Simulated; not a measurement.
Start from Ir in the fcc (Cu type) structure (space group Fm-3m, No. 225; a = 3.8708 Å). Axes: x, y, z lie along the cube axes.

Method: Kohn–Sham DFT with the PBE functional, run with PAW and 420 eV plane waves, no spin-orbit coupling.

One change was made to it. Under biaxial strain the cell is relaxed along the plane normal; under uniaxial strain the other cell strains are held at zero. Results:

The energy grows by 14 meV/atom; the pressure (mean of the normal stresses) goes from zero to 7.0 GPa; the shortest interatomic distance decreases by 0.041 Å (2.737 Å → 2.696 Å).

Which of these changes matches the shifts?
A) biaxial strain −1.51 %, plane normal [001]
B) uniaxial strain ε_xx = +0.33 %
C) biaxial strain −1.43 %, plane normal [001]

A, biaxial strain −1.51 %, plane normal [001]. For comparison, the energy relative to the base in the other runs: uniaxial strain ε_xx = +0.33 % gives +0.3 meV/atom; biaxial strain −1.43 %, plane normal [001] gives +12 meV/atom.

Without a gap, meshes like the base's 21×21×21 leave anisotropic stresses uncertain by several tenths of a GPa, and small strain energies with them. No symmetry-breaking start was tried, so stability is untested. All final runs are without spin polarisation.
